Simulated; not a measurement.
Input:

End structure of the (110) surface of pyrite in its 1x1 cell (cut with top plane 2 Fe + 2 S, bottom plane 2 S), relaxed from an ideal cut (the real face may reconstruct), with unlike faces, outermost plane spacing 0.90 Å in the ideal cut, from a spin-polarised start:

```xyz
48
Lattice="5.4033 0.0000 0.0000 0.0000 7.6414 0.0000 0.0000 0.0000 30.5000" Properties=species:S:1:pos:R:3 pbc="T T T"
S      3.1921     3.7964     8.0600
S      0.7123     5.6253     8.1706
Fe     2.7266     2.0035     9.1623
Fe     2.6300     5.6384     9.1294
S      0.6032     2.7549     9.0788
S      4.7417     1.0509     9.0747
S      4.8144     5.7373     9.8900
S      2.0485     0.0079    10.0719
Fe     0.0000     3.8209    10.9969
Fe    -0.0089     0.0097    10.9797
S      2.0468     4.7287    11.0139
S      3.3419     2.9328    10.9936
S      3.3362    -0.0005    11.8630
S      0.6220     1.9143    11.9972
Fe     2.7002     5.7435    12.8836
Fe     2.6939     1.9157    12.8802
S      0.6272     6.6393    12.8852
S      4.7674     4.8447    12.8869
S      4.7660     1.9173    13.7859
S      2.0634     3.8269    13.9034
Fe    -0.0042     0.0075    14.7985
Fe    -0.0030     3.8293    14.8009
S      2.0641     0.9041    14.8028
S      3.3320     6.7526    14.8032
S      3.3330     3.8276    15.6997
S      0.6324     5.7392    15.8106
Fe     2.6966     1.9203    16.7122
Fe     2.6998     5.7354    16.7116
S      0.6316     2.8132    16.7031
S      4.7647     1.0216    16.7102
S      4.7656     5.7449    17.5931
S      2.0637     0.0082    17.7255
Fe    -0.0022     3.8258    18.6088
Fe    -0.0010     0.0184    18.6146
S      2.0618     4.7207    18.6468
S      3.3239     2.9227    18.6386
S      3.3198     0.0019    19.5238
S      0.6374     1.9322    19.6251
Fe     2.7087     5.7561    20.5489
Fe     2.7022     1.8855    20.5696
S      0.6485     6.6458    20.5373
S      4.7299     4.8810    20.4295
S      4.7001     1.7987    21.4498
S      2.2658     3.8599    21.7814
Fe     0.0213     0.0256    22.2826
Fe     0.1065     3.7261    22.2031
S      2.0380     0.8508    22.5081
S      3.4039     6.7652    22.4989
```

Model: 48-atom slab, Fe16S32, 14.4 Å thick at the start, 5x4x1 mesh, Fermi-Dirac 0.025 eV, dipole correction, all atoms relaxed; no symmetry held; spin-polarised from one start with parallel moments (other orders not tried), ending with about 5.9 μB a cell, a value that depends on the mesh; orders that need a larger cell were not tried, no spin-orbit, no U. Its gap by band count is narrow, 0.05 eV on this mesh, and the smearing reaches across it.

### Question
Give the surface energy (mean of two unlike faces) at the level PBE.

### Answer
1.59 J/m²
